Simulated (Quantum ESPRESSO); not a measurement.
## Quantum ESPRESSO run on ZrB2 (P6mm, 3 atoms in the cell): self-consistent single point

Level of theory: PBE, SSSP 1.1.2 precision (PBE) pseudopotentials (plane waves; Quantum ESPRESSO).

Input as run:

```fortran
&control
 calculation = 'scf',
 prefix = 'zrb2',
 outdir = './tmp',
 pseudo_dir = './',
 tprnfor = .true.,
 tstress = .true.,
/
&system
 ibrav = 0,
 nat = 3,
 ntyp = 2,
 ecutwfc = 50,
 ecutrho = 400,
 occupations = 'smearing',
 smearing = 'fd',
 degauss = 0.0073499,
/
&electrons
 conv_thr = 1.0d-10,
 mixing_beta = 0.4,
/
ATOMIC_SPECIES
Zr    91.2240  Zr_pbe_v1.uspp.F.UPF
B     10.8100  B_pbe_v1.01.uspp.F.UPF
CELL_PARAMETERS angstrom
   1.59292499    -2.75902702     0.00000000
   1.59292499     2.75902702     0.00000000
   0.00000000     0.00000000     3.54765000
ATOMIC_POSITIONS crystal
Zr    0.00000000    0.00000000    0.01409400
B     0.33333333    0.66666667    0.50000000
B     0.66666667    0.33333333    0.50000000
K_POINTS automatic
7 7 6  0 0 0
```

The program printed (abridged):

```
     Message from routine setup:
     using ibrav=0 with symmetry is DISCOURAGED, use correct ibrav instead
     G-vector sticks info
     --------------------
     sticks:   dense  smooth     PW     G-vecs:    dense   smooth      PW
     Sum        1003     499    151                28465    10033    1703

     bravais-lattice index     =            0
     lattice parameter (alat)  =       6.0204  a.u.
     unit-cell volume          =     210.4353 (a.u.)^3
     number of atoms/cell      =            3
     number of atomic types    =            2
     number of electrons       =        18.00
     number of Kohn-Sham states=           13
     kinetic-energy cutoff     =      50.0000  Ry
     charge density cutoff     =     400.0000  Ry
     scf convergence threshold =      1.0E-10
     mixing beta               =       0.4000
     number of iterations used =            8  plain     mixing
     Exchange-correlation= SLA  PW   PBE  PBE
                           (   1   4   3   4   0   0   0)

     crystal axes: (cart. coord. in units of alat)
               a(1) = (   0.500000  -0.866025   0.000000 )
               a(2) = (   0.500000   0.866025   0.000000 )
               a(3) = (   0.000000   0.000000   1.113565 )

     reciprocal axes: (cart. coord. in units 2 pi/alat)
               b(1) = (  1.000000 -0.577350  0.000000 )
               b(2) = (  1.000000  0.577350 -0.000000 )
               b(3) = ( -0.000000  0.000000  0.898017 )

     ./Zr_pbe_v1.uspp.F.UPF
     Pseudo is Ultrasoft + core correction, Zval = 12.0
     Using radial grid of  887 points,  6 beta functions with:
     Q(r) pseudized with  6 coefficients,  rinner =    1.200   1.200   1.200
                                                       1.200   1.200

     ./B_pbe_v1.01.uspp.F.UPF
     Pseudo is Ultrasoft + core correction, Zval =  3.0
     Using radial grid of  781 points,  4 beta functions with:
     Q(r) pseudized with  8 coefficients,  rinner =    1.100   1.100   1.100

     atomic species   valence    mass     pseudopotential
     Zr               12.00    91.22400     Zr( 1.00)
     B                 3.00    10.81000     B ( 1.00)

     12 Sym. Ops. (no inversion) found

   Cartesian axes

     site n.     atom                  positions (alat units)
         1        Zr     tau(   1) = (   0.0000000   0.0000000   0.0156946  )
         2        B      tau(   2) = (   0.5000000   0.2886751   0.5567823  )
         3        B      tau(   3) = (   0.5000000  -0.2886751   0.5567823  )

     number of k points=    32  Fermi-Dirac smearing, width (Ry)=  0.0073
                       cart. coord. in units 2pi/alat
        k(    1) = (   0.0000000   0.0000000   0.0000000), wk =   0.0068027
        k(    2) = (   0.0000000   0.0000000   0.1496695), wk =   0.0136054
        k(    3) = (   0.0000000   0.0000000   0.2993390), wk =   0.0136054
   [... 29 lines left out ...]

     Dense  grid:    28465 G-vectors     FFT dimensions: (  40,  40,  45)

     Smooth grid:    10033 G-vectors     FFT dimensions: (  27,  27,  32)

     Initial potential from superposition of free atoms

     starting charge      17.9973, renormalised to      18.0000

     negative rho (up, down):  5.939E-02 0.000E+00

     Self-consistent Calculation

     iteration #  1     ecut=    50.00 Ry     beta= 0.40
     Davidson diagonalization with overlap
     ethr =  1.00E-02,  avg # of iterations =  2.0

     negative rho (up, down):  6.025E-02 0.000E+00

     total energy              =    -112.31878798 Ry
     estimated scf accuracy    <       0.25183607 Ry

     iteration #  2     ecut=    50.00 Ry     beta= 0.40
     Davidson diagonalization with overlap
     ethr =  1.40E-03,  avg # of iterations =  2.1

     negative rho (up, down):  6.099E-02 0.000E+00

     total energy              =    -112.37456268 Ry
     estimated scf accuracy    <       0.00525677 Ry

     iteration #  3     ecut=    50.00 Ry     beta= 0.40
     Davidson diagonalization with overlap
     ethr =  2.92E-05,  avg # of iterations =  4.8

     negative rho (up, down):  6.168E-02 0.000E+00

     total energy              =    -112.37571376 Ry
     estimated scf accuracy    <       0.00152283 Ry

   [... 6 blocks of this kind left out ...]

     iteration # 10     ecut=    50.00 Ry     beta= 0.40
     Davidson diagonalization with overlap
     ethr =  2.39E-11,  avg # of iterations =  2.2

     negative rho (up, down):  6.178E-02 0.000E+00

     total energy              =    -112.37605303 Ry
     estimated scf accuracy    <          1.6E-09 Ry

     iteration # 11     ecut=    50.00 Ry     beta= 0.40
     Davidson diagonalization with overlap
     ethr =  8.68E-12,  avg # of iterations =  2.3

     negative rho (up, down):  6.178E-02 0.000E+00

     End of self-consistent calculation

          k = 0.0000 0.0000 0.0000 (  1263 PWs)   bands (ev):

   -33.0148 -11.1971 -10.6636 -10.6636   3.0067  12.9330  13.0474  13.0474
    13.5154  18.9647  18.9647  19.7915  19.7915

          k = 0.0000 0.0000 0.1497 (  1257 PWs)   bands (ev):

   -33.0103 -11.2856 -10.6575 -10.6575   3.3946  11.3955  13.3016  13.3016
    14.9391  17.6371  17.6371  19.0231  19.0231

   [... 30 blocks of this kind left out ...]

     the Fermi energy is    15.4921 ev

!    total energy              =    -112.37605303 Ry
     estimated scf accuracy    <          2.2E-12 Ry
     smearing contrib. (-TS)   =      -0.00092132 Ry
     internal energy E=F+TS    =    -112.37513171 Ry

     The total energy is F=E-TS. E is the sum of the following terms:
     one-electron contribution =      -4.59124452 Ry
     hartree contribution      =      12.45845346 Ry
     xc contribution           =     -24.12856930 Ry
     ewald contribution        =     -96.11377136 Ry

     convergence has been achieved in  11 iterations

     negative rho (up, down):  6.178E-02 0.000E+00

     Forces acting on atoms (cartesian axes, Ry/au):

     atom    1 type  1   force =     0.00000000    0.00000000   -0.02579093
     atom    2 type  2   force =     0.00000000   -0.00000000    0.01289547
     atom    3 type  2   force =    -0.00000000    0.00000000    0.01289547

     Total force =     0.031587     Total SCF correction =     0.000000

     negative rho (up, down):  6.178E-02 0.000E+00
          total   stress  (Ry/bohr**3)                   (kbar)     P=      -25.90
  -0.00019837   0.00000000   0.00000000          -29.18        0.00        0.00
   0.00000000  -0.00019837   0.00000000            0.00      -29.18        0.00
   0.00000000   0.00000000  -0.00013140            0.00        0.00      -19.33

   JOB DONE.
```

The run converged in 11 iterations.

The starting cell has typed, rounded lattice constants, without a prior relaxation at this level. Its lattice was rescaled by up to half a per cent. One atom was moved a little off its site on purpose.
